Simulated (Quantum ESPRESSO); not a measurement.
## Habitual settings against a tight run: CrFe (Cmmm, 2 atoms in the cell)

Self-consistent single point.

```xyz
2
Lattice="1.4411 -1.9134 0.0000 1.4411 1.9134 0.0000 0.0000 0.0000 3.9666" Properties=species:S:1:pos:R:3 pbc="T T T"
Cr     0.0000     0.0000     0.0000
Fe     1.4411     0.0000     1.9833
```
Moments meant for the start (each program seeds them in its own way; μB, in the order of the atoms Cr Fe): 0.0 4.0.

Method: PBEsol, PSlibrary ultrasoft (PBE) pseudopotentials (plane waves; Quantum ESPRESSO).

Base settings: ecutwfc = 55 Ry; ecutrho = 495 Ry; occupations = smearing; smearing = cold; degauss = 0.019992 Ry; nspin = 2; input_dft = pbesol; potentials = {Cr: Cr.pbe-spn-rrkjus_psl.1.0.0.UPF, Fe: Fe.pbe-n-rrkjus_psl.1.0.0.UPF}; K_POINTS = automatic 11 11 7 0 0 0; conv_thr = 1e-10 Ry; mixing_beta = 0.3.

Tight run (finer mesh or higher cutoff; not a proven limit): ecutwfc: 55 Ry → 77 Ry; ecutrho: 495 Ry → 693 Ry; conv_thr: 1e-10 Ry → 7.3e-11 Ry; K_POINTS: automatic 11 11 7 0 0 0 → automatic 15 15 10 0 0 0. It gave Fermi level (on the code's own zero) 17.37 eV; pressure -1.40 GPa; size of the cell's spin moment 1.75 μB; site moments (μB, in the program's spheres or projections) Cr -0.02, Fe 1.79.

Quick runs, as changes from the base:
- A: the base itself
- B: ecutwfc: 55 Ry → 33 Ry; ecutrho: 495 Ry → 297 Ry; K_POINTS: automatic 11 11 7 0 0 0 → automatic 6 6 6 0 0 0

Energies are extrapolated to zero smearing width, which holds to low order in the width alone (under cold and Methfessel-Paxton smearing the free energy itself is taken).

The count of work is k-points × plane waves × bands × iterations; it is no time. Core times come from one kind of shared machine and are given to one figure; runs under 30 s give none.

The starting cell comes from a database of computed structures (which also holds hypothetical and non-ambient phases and stackings), without a prior relaxation at this level. Its lattice was rescaled by a random factor within 2.5 % of one. Cr was started without a moment. It could also carry one, parallel or antiparallel to that of Fe, but the runs shown don't start from such orders, so the state found need not be the lowest.

| run | energy less tight (meV/atom) | pressure less tight (GPa) | count of work / tight | core time / tight (rough) |
|---|---|---|---|---|
| A | 32.3 | -0.41 | 0.23 | 0.3 |
| B | 1175.1 | -102.88 | 0.042 | 0.07 |

Among the runs at the tight run's level, the energy misses run from 32.3 to 1175.1 meV/atom.

Left out of this page: 4 runs of the series outside the window shown, repeating another row's setting, or not comparable.
